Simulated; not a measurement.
Base system: Pt in the fcc (Cu type) structure (space group Fm-3m, No. 225; a = 3.9719 Å; relaxed with 0.1 eV smearing). Axes: x, y, z lie along the cube axes.

Calculations: plane-wave PAW DFT at the PBE level (unnamed code 420 eV), spin-orbit coupling left out, earlier PAW set.

For the base:

| Item | Result |
|---|---|
| Band gap | zero |

One thing is altered: compressive biaxial strain of 2.39 % in the plane normal to [111], as in epitaxy on a mismatched substrate; the out-of-plane cell vector and the atoms relax.

Task: Predict the new band gap.

Result: The band gap is still zero.

Task: What does the calculation give for the in-plane stress after the change?

Result: The mean in-plane stress (compression positive) is +8.9 GPa.

Task: What does the calculation give for the out-of-plane strain after the change?

Result: The out-of-plane strain is +2.90 %.

Whether these cells are dynamically stable was not tested. All final runs are without spin polarisation.
